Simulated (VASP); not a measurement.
# CaF2: band gap against strain

CaF2 (fluorite, Fm-3m, 13.987 Å³/atom and stress up to 0.12 GPa in the relaxed cell, cube axes along x, y and z) under an equal strain ε along all three axes. PBE in VASP (plane waves, PAW), 600 eV, 10×10×10 Γ-centred mesh, Gaussian smearing 0.05 eV; ions are relaxed, or left where forces stay under 0.02 eV/Å, within the symmetry of each cell. Gaps are the smallest on the run's k-mesh, which can miss an edge that lies off it, without spin-orbit coupling; in all rows the valence edge lies at about 1.1 Å⁻¹ from Γ and the conduction edge at Γ.

Here s stands for strain and Eg for gap.

| strain (%) | gap (eV) |
|---|---|
| -3.00 | ? |
| -1.50 | 7.37 |
| -1.00 | 7.28 |
| -0.50 | 7.19 |
| 0.00 | 7.11 |
| 0.50 | 7.02 |
| 1.00 | 6.94 |
| 1.50 | 6.85 |

Q: Using a straight line, estimate the missing Eg at s = -3.00 from the other rows, showing the fit.

A: Means: s 0, Eg 7.109. About the means, the sum of products is -1.2050 and the sum of squares of s is 7.0000; the slope is their ratio. Least squares gives Eg = 7.109 - 0.1721·s. Residuals (row less fit): 0.003, -0.001, -0.005, 0.001, -0.003, 0.003, -0.001; standard error 0.003 (degrees of freedom: 5). Over these rows the gap moves by -17.2 ± 0.1 eV per unit strain, or -5.7 eV per unit of ln V. At the withheld row, Eg = 7.109 - 0.1721 × (-3.0) = 7.625 eV. The calculation gives 7.65 eV, 0.025 eV above the prediction (3.1 % of the range of Eg in the table). The row lies outside the fitted rows, so this is an extrapolation. The scatter of the fitted rows lies at the last printed digit.

Other structures, which can take over under pressure, weren't tried. Rows are the converged runs of the series near zero and its far end, less any whose ions stayed unrelaxed beside relaxed ones; series whose fitted rows scatter by over a few per cent of the range, as at a crossing or softening among them, aren't shown in this form. Most that stay on the fit to the last digits aren't either.
